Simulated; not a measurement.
Cell and atoms of amorphous Ti$_{20}$O$_{41}$Sr:

```
CELL_PARAMETERS angstrom
      9.02064    -0.23792    -0.02717
     -0.23792     9.14661     0.07041
     -0.02717     0.07041     9.60340
ATOMIC_POSITIONS crystal
  Ti 0.08326 0.69837 0.35075
  Ti 0.24090 0.21808 0.93834
  Ti 0.68787 0.50838 0.31670
  Ti 0.79671 0.36525 0.00418
  Ti 0.29414 0.39943 0.39827
  Ti 0.30762 0.65660 0.65909
  Ti 0.00697 0.68810 0.90247
  Ti 0.03540 0.13353 0.69850
  Ti 0.18876 0.87461 0.10087
  Ti 0.57490 0.82683 0.46916
  Ti 0.94246 0.83365 0.59544
  Ti 0.50535 0.98788 0.05386
  Ti 0.54222 0.19161 0.34701
  Ti 0.83806 0.95766 0.26533
  Ti 0.70045 0.58794 0.69322
  Ti 0.33560 0.05897 0.58917
  Ti 0.87383 0.97065 0.95038
  Ti 0.93198 0.29767 0.39827
  Ti 0.58609 0.21336 0.80393
  Ti 0.06830 0.45357 0.15003
  O  0.91460 0.30333 0.14860
  O  0.22205 0.38425 0.04942
  O  0.39349 0.85451 0.56744
  O  0.34106 0.16793 0.42842
  O  0.91511 0.66937 0.71490
  O  0.28152 0.06742 0.05195
  O  0.48285 0.40265 0.32979
  O  0.95913 0.48764 0.96348
  O  0.38552 0.81499 0.07344
  O  0.59646 0.68696 0.33655
  O  0.43547 0.29971 0.88899
  O  0.97211 0.28256 0.58581
  O  0.08411 0.88008 0.91462
  O  0.67803 0.47810 0.12085
  O  0.72166 0.30144 0.36904
  O  0.88638 0.98325 0.73406
  O  0.90599 0.09979 0.37163
  O  0.70458 0.95034 0.10415
  O  0.11872 0.70740 0.53499
  O  0.29743 0.47878 0.56740
  O  0.49944 0.63618 0.73263
  O  0.18852 0.86345 0.29060
  O  0.22122 0.55771 0.29538
  O  0.08022 0.67839 0.10423
  O  0.62436 0.99593 0.37774
  O  0.12054 0.31045 0.31954
  O  0.52831 0.14982 0.62931
  O  0.82351 0.77610 0.93778
  O  0.24943 0.16407 0.72928
  O  0.52001 0.01809 0.87389
  O  0.91824 0.51905 0.32219
  O  0.04038 0.17523 0.89057
  O  0.52354 0.15923 0.17030
  O  0.69389 0.42185 0.81839
  O  0.11043 0.98268 0.58451
  O  0.71854 0.80274 0.59557
  O  0.20801 0.64060 0.81607
  O  0.69602 0.51459 0.53188
  O  0.75414 0.17478 0.92574
  O  0.90276 0.80968 0.38820
  O  0.97937 0.97480 0.12714
  Sr 0.44476 0.55952 0.98795
```

Methods: PBE, scalar-relativistic without spin-orbit coupling; r2SCAN, scalar-relativistic without spin-orbit coupling; HSE06, scalar-relativistic without spin-orbit coupling. Neutral PBE cell, relaxed on the zone centre alone; sampling for its pressure and energy: a 2×2×2 Γ-centred mesh; Fermi-Dirac width 0.02 eV; no spin polarisation. Exact exchange is cut at the faces of this 9 Å cell, which leaves hybrid gaps a finite-size error.

It comes from a melt-quench run on a machine-learned potential (CHGNet), relaxed afterwards by DFT. O atoms were pushed apart under 1.9 Å during the dynamics, to hinder bonds among them. The hot cell started wider than the set density and was brought back towards it in steps. It is the lowest in DFT energy of 2 quenches. It is a model cell: composition and starting density were chosen by hand, and all elements were melted together. No dispersion term was used. Its density started from a set value of 3.67 and ended at 3.57 g/cm³. The simulated quench (nominally 240 K/ps over its main leg) is rapid and tends to freeze in more defects than a deposited or slowly cooled glass has. A cell of this size samples the disorder only roughly. Volume and shape were free in the relaxation.

### Question
Give the pressure, the energy against reference phases and the spacing of the highest filled and lowest empty levels.

### Answer

| Property | Value |
|---|---|
| Pressure on a 2×2×2 Γ-centred mesh | 0.03 GPa |
| Largest force and stress component on that mesh (the relaxation ran on the zone centre alone) | 0.14 eV/Å and 0.1 GPa |
| Energy relative to anatase TiO2 + tetragonal SrTiO3 (lowest mix at this level among the phases computed, not always the ambient ones) | 0.126 eV/atom |
| Level gap on a 2×2×2 Γ-centred mesh (PBE) | 2.61 eV |
| Level gap at the zone centre (PBE) | 2.70 eV |
| Level gap at the zone centre (r2SCAN) | 3.04 eV |
| Level gap at the zone centre (HSE06) | 4.23 eV |
| Distance between the nearest levels spread over more than a fifth of the atoms or a third of the atoms of their main element (six at least) (PBE, zone centre) | 2.82 eV |

### Question
At PBE and the zone centre, how localised are the states just below and above the Fermi level (participation number: the atoms over which a state spreads)?

### Answer
The highest filled state is spread over 13.0 atoms' worth, largest on O48, with weights by element (charge in smoothed Voronoi cells) O 0.91, Ti 0.08, Sr 0.00. The lowest empty state is spread over 6.5 atoms' worth, largest on Ti11, with weights by element (charge in smoothed Voronoi cells) Ti 0.80, O 0.20, Sr 0.00.

At PBE the levels at the empty edge of the gap are localised (band-tail or defect states).

Bonds are counted up to Ti-Ti 3.12 Å, Ti-O 2.54 Å, Ti-Sr 3.65 Å, O-O 1.58 Å, O-Sr 3.13 Å, Sr-Sr 4.18 Å. Two cations that share two anions don't count as bonded, nor two that share one unless they lie closer than Ti-Ti 3.04 Å, Ti-Sr 3.55 Å, Sr-Sr 4.07 Å.

Added carriers, by PBE, scalar-relativistic without spin-orbit coupling on the zone centre alone. Charged cells keep the cell fixed and stand in a uniform background, with no image correction, at a width of 0.01 eV; where the count is odd the moment is locked at 1 μB, unless the neutral cell bore moments. Each starts from the undistorted neutral geometry alone. PBE's self-interaction favours spread-out carriers, so it can miss traps that a hybrid finds.

### Question
What happens at PBE when the cell takes an extra electron and the atoms relax?

### Answer
Relaxation lowers the charged cell by 0.11 eV. The largest moves are O25 0.09 Å, O55 0.07 Å, Ti7 0.06 Å, O39 0.04 Å. The level that holds the added charge spreads over 5.7 atoms' worth, most on Ti11 (weight 0.39): a localised (trapped) carrier, which neighbours of that atom can share. No bond crosses its cut-off with a change of over 0.15 Å (metal-metal contacts aside). Made neutral again at that geometry, the cell lies +0.21 eV from the neutral start.

### Question
What happens at PBE when the cell takes a hole and the atoms relax?

### Answer
Relaxation lowers the charged cell by 0.34 eV. The largest moves are Ti7 0.17 Å, O25 0.16 Å, O38 0.14 Å, O48 0.14 Å. The level that was emptied spreads over 3.8 atoms' worth, most on O48 (weight 0.47): a localised (trapped) carrier, which neighbours of that atom can share. No bond crosses its cut-off with a change of over 0.15 Å (metal-metal contacts aside). Made neutral again at that geometry, the cell lies +0.83 eV from the neutral start.
